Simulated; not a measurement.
The reference is CdF₂ in the fluorite structure (space group Fm-3m, No. 225; a = 5.3840 Å).

Levels (PAW): PBEsol (420 eV, no spin-orbit coupling); r2SCAN (500 eV, no SOC); HSE06 (420 eV, without spin-orbit coupling).

One geometry, relaxed with PBEsol, under each level:

```json
[
 {"level": "PBEsol", "band gap": "2.94 eV", "lowest conduction level above the VBM at special points": "Γ 2.94 eV; L 7.09 eV; K 7.88 eV; U 7.88 eV", "electron mass": "0.37 mₑ (at Γ)", "pressure": "-0.1 kbar"},
 {"level": "r2SCAN", "band gap": "___", "lowest conduction level above the VBM at special points": "___", "electron mass": "___", "pressure": "___"},
 {"level": "HSE06", "band gap": "5.22 eV", "lowest conduction level above the VBM at special points": "Γ 5.22 eV; L 9.55 eV; K 10.43 eV", "electron mass": "–", "pressure": "–"}
]
```

### Question
Give the withheld r2SCAN results.

### Answer

- r2SCAN, band gap: 3.80 eV
- r2SCAN, lowest conduction level above the VBM at special points: Γ 3.80 eV; L 8.04 eV; K 8.89 eV; U 8.89 eV
- r2SCAN, electron mass: 0.40 mₑ (at Γ)
- r2SCAN, pressure: 2.9 kbar

Single points use the geometry relaxed with PBEsol. Their cutoffs differ, which shifts pressures a little. HSE06 gaps are upper bounds (no full band path). Effective masses come from finite differences of ±0.01 Å⁻¹. Stability against distortions was not tested.
